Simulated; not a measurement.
Given:

```
FeS2
1.0
    4.36742     0.00000     0.00000
    0.00000     5.33319     0.00000
    0.00000     0.00000     3.34441
Fe S
2 4
Direct
  0.50000   0.50000   0.50000
  0.00000   0.00000   0.00000
  0.29286   0.87442   0.50000
  0.70714   0.12558   0.50000
  0.79286   0.62558   0.00000
  0.20714   0.37442   0.00000
```

These are PBEsol with spin-orbit coupling, rigid bands (plane waves, PAW) values and carry that method's errors. Cell: cell and atoms relaxed with PBEsol.

Question: What conductivity effective mass do dilute electrons have at 300 K?

Answer: 1.73 (x), 1.43 (y), 2.5 (z) mₑ.

Question: Predict the hole conductivity mass (n e² τ/σ) at 300 K, by direction if it differs.

Answer: 1.06 (x), 2.3 (y), 1.48 (z) mₑ.

Question: And the band gap?

Answer: 0.88 eV at this level.

Rigid bands, one relaxation time for all states, no polarons.

Formula and space group known from diffraction (Crystallography Open Database), not checked to be the room-temperature form: FeS2 (Pnnm). Treated as nonmagnetic, magnetic states not searched for: FeS2 (Pnnm).
